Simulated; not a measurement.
Consider ZrS2 in the CdI2 type structure (space group P-3m1, No. 164; a = 3.6348 Å, c = 5.7196 Å; layered, stacked along the Cartesian z axis). Axes: x lies along a and z along c of the hexagonal cell.

Computed with PBE-D3(BJ), no spin-orbit coupling.

Now apply this change: the cell is stretched by 1.50 % along z with no lateral relaxation, atoms relaxed at fixed cell.

**Question.** Predict the stress tensor and what it implies for the stiffness.

**Answer.** Stress of the strained cell less that of the base (GPa, compression positive):
```
  -0.11    0.00    0.00
   0.00   -0.11    0.00
   0.00    0.00   -0.61
```

Then −Δσ_ii/ε with ε = 0.0150 gives secant stiffness values (nonlinear terms included at this strain): C33 ≈ 41 GPa.

No phonon test of stability was made.
